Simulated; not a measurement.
## Element substitutions in AlCr2C

Take AlCr₂C (space group P6_3/mmc, No. 194; non-magnetic) as the base.

```
CELL_PARAMETERS angstrom
      2.81185     0.00000     0.00000
     -1.40592     2.43513     0.00000
      0.00000     0.00000    12.59915
ATOMIC_POSITIONS crystal
  Al 0.33333 0.66667 0.75000
  Al 0.66667 0.33333 0.25000
  Cr 0.33333 0.66667 0.08437
  Cr 0.66667 0.33333 0.58437
  Cr 0.66667 0.33333 0.91563
  Cr 0.33333 0.66667 0.41563
  C  0.00000 0.00000 0.00000
  C  0.00000 0.00000 0.50000
```

Each row replaces one element on all its sites; cell and atoms are relaxed.

Computed with PBEsol, PAW, 420 eV (no spin-orbit coupling).

```tsv
case	shortest interatomic distance	c/a ratio	density
base	1.940 Å	4.481	5.50 g/cm³
Cr → Mo	2.102 Å	4.477	7.36 g/cm³
Cr → Ti	(withheld)	(withheld)	(withheld)
C → P	2.348 Å	5.611	5.49 g/cm³
```

**Question.** What belongs in the blanks?

**Answer.** 
- Cr → Ti, shortest interatomic distance: 2.090 Å
- Cr → Ti, c/a ratio: 4.490
- Cr → Ti, density: 4.11 g/cm³

No phonon test of stability was made. As relaxed here, AlMo2C and AlCr2P are hypothetical phases, not in the database extracts checked. For Ti2AlC in this form, whether it has been made was not checked. Starting moments died away, wholly or in part, for the base and C → P; another magnetic solution may exist. The final runs are not spin-polarised. AlCr2P changed shape or symmetry markedly on relaxing and may have left the parent's structure type.
